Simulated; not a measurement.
# Be, alloy series

Base system: Be in the hcp (Mg type) structure (space group P6_3/mmc, No. 194).

```yaml
crystal:
  lattice:
    - [2.26315, 0.00000, 0.00000]
    - [-1.13157, 1.95994, 0.00000]
    - [0.00000, 0.00000, 3.56313]
  atoms:
    - { symbol: Be, position: [0.33333, 0.66667, 0.75000] }
    - { symbol: Be, position: [0.66667, 0.33333, 0.25000] }
```

The other end (x = 1) is Li in the hcp (Mg type) structure (space group P6_3/mmc, No. 194; a model cell): 20.98 Å³/atom, gap zero; this end may not be an ambient phase.

Li replaces a fraction x of Be; each row is one arrangement (x, atoms in the cell, starting space group or random), fully relaxed.

The values are results of Kohn–Sham DFT with the r2SCAN functional, run with PAW and 500 eV plane waves, no spin-orbit coupling, earlier PAW set, not measurements.

```tsv
Li fraction x	volume per atom (Å³/atom)
0	7.902
0.25 (P2_1/m, 8 atoms)	9.219
0.375 (Amm2, 8 atoms)	10.193
0.375 (P3m1, 8 atoms)	10.127
0.667 (Cmcm, 6 atoms)	?
1	20.980
```

Q: Fit V(x) = (1 − x) V(0) + x V(1) − b x(1 − x) with the ends held (b = 0 is Vegard's rule) to the rows shown and predict the withheld row.

A: Least squares on the printed values gives b = 11.08 Å³/atom, against 16.625 Å³/atom from the straight line alone (largest residual 0.125 Å³/atom); this predicts 14.164 Å³/atom, and the run gives 13.713 Å³/atom, 0.451 lower.

Each cell is one ordered arrangement of few atoms, which overstates ordering effects compared with a random alloy. Stability against distortions was not tested. This is not the structure that Li has at room temperature and ambient pressure.
